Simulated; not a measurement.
Cl on the 1x1 (100) surface of rock-salt MgO (cut with top plane Mg + O), one in a 2x2 cell, started at the site 'bridge Mg-O (span 2.1 Å)'

These are r2SCAN, at the PBE geometry and the start's symmetry (plane waves to 500 eV, PAW) values and carry that method's errors.

Slab: 33 atoms, 6.4 Å thick at the start under the adsorbate (thin: gaps and levels are the slab's own); k 3x3x1, smearing 0.01 eV, dipole-corrected; single point; on the structure that PBE left under its start's symmetry; spin-polarised, ending with about 1.0 μB a cell; orders that need a larger cell were not tried, no spin-orbit, no U, no dispersion correction. The program's check for a lower electronic state was not made. At the end it sits between an O and a Mg atom, nearer to the O, and the unpaired spin is shared mainly between Cl and that O. In PBE it is, or lies within 0.03 eV of, the lowest of the starts that converged; the order may differ at this level.

```json
{
 "adsorption energy against ½ Cl2(g) at the same level": "-0.034 eV",
 "change_of_the_step_from_the_bottom_to_the_top_vacuum_level_against_the_clean_slab": "1.65 eV",
 "height of the binding atom over the mean of the host atoms within 0.3 Å of the top one": "2.247 Å",
 "nearest_host_atoms_of_the_binding_atom": "O at 2.42 Å, Mg at 2.62 Å, Mg at 3.18 Å",
 "cost": "around 5 core-minutes (rough)"
}
```

A negative adsorption energy means that the adsorbate is more stable on the surface than in its reference.
